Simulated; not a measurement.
**SiBi2O5 (Cmc2₁, No. 36; start mp-28144): smallest direct gap on the k points sampled by level of theory**

No measured value is used here.

| level (code) | value (eV) |
|---|---|
| LDA | 2.71 |
| PBEsol+SOC | 2.49 |
| r²SCAN | 3.29 |
| r²SCAN+SOC | 3.01 |
| HSE06 | 4.00 |
| PBE0 | 4.70 |
| G0W0@PBEsol | 4.24 ± 0.03 |

Computed values are for a static lattice. Spin–orbit coupling is included only where a level's name says +SOC; with heavier elements it mostly lowers gaps and can invert bands.  A ± on a computed value is a rough bar: the spread of its extrapolation, a floor set from checks against published values, or a statistical error. G0W0@PBEsol: filled d or f shells below the valence bands can shift G0W0 gaps through exchange with them, which wasn't tested here. Values are at the PBEsol cell. Cutoffs and k meshes differ between the levels. The program's density-functional and Hartree–Fock values are scalar-relativistic unless marked +SOC, with PAW data made under PBE.

A start named mp-… is a Materials Project structure, which can be a computed phase never made.

The program is a code for electronic structure.
